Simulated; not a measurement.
**SnSe2 under a change: uniaxial strain ε_zz = +3.00 %**

Consider SnSe$_{2}$ in the CdI2 type structure (space group P-3m1, No. 164; a = 3.840 Å, c = 6.007 Å; layered, stacked along the Cartesian z axis). Axes: x lies along a and z along c of the hexagonal cell.

Now apply this change: the cell is stretched by 3.00 % along z with no lateral relaxation; the atoms relax in the strained cell.

Computed with plane-wave PAW DFT at the PBE-D3(BJ) level (unnamed code 420 eV), no spin-orbit coupling. Settings: 10×10×6 k-points, 0.05 eV Fermi–Dirac smearing.

| quantity | base | changed | shift |
|---|---|---|---|
| volume per atom | 25.57 Å³ | 26.34 Å³ | +0.77 Å³ |
| space group | P-3m1 (No. 164) | P-3m1 (No. 164) | – |
| shortest interatomic distance | 2.730 Å | 2.733 Å | +0.003 Å |
| energy relative to the base (free energy F) | 0 meV/atom | +1.9 meV/atom | +1.9 meV/atom |
| pressure (mean of the normal stresses, compression positive) | 0.00 GPa | -0.53 GPa | -0.524 GPa |
| band gap | 0.36 eV | 0.56 eV | +0.20 eV |
| gap character | indirect, K–Γ (79 % along) → k = (0, 0.400, 1/3) in the run's primitive reciprocal basis | indirect, K–Γ (79 % along) → k = (0, -1/2, 1/3) in the run's primitive reciprocal basis | – |
| electron mass | – | 0.18 mₑ along x, 0.67 mₑ along y, 0.33 mₑ along z (off the special points) | – |
| largest internal atomic displacement | – | 0.043 Å | – |
| stress (xx, yy, zz, yz, xz, xy; compression positive) | – | (-0.42, -0.42, -0.74, 0.00, 0.00, 0.00) GPa | – |

Final structure:

```xyz
3
Lattice="3.8402 0.0000 0.0000 -1.9201 3.3257 0.0000 0.0000 0.0000 6.1868" Properties=species:S:1:pos:R:3 pbc="T T T"
Sn     0.0000     0.0000     0.0000
Se     0.0000     2.2171     1.5979
Se     1.9201     1.1086     4.5888
```

Cost of the whole job for the changed cell (relaxation, final SCF and bands): around 50 core-seconds (rough).

The conduction-band edge is the lowest point found on the k-mesh, not a refined minimum: its move between the two cells is a single mesh step (-1/2 and 1/2 are equivalent) and isn't resolved, and the true gaps may be slightly smaller. Masses are band curvatures over ±0.01 Å⁻¹ around that point. Whether these cells are dynamically stable was not tested.
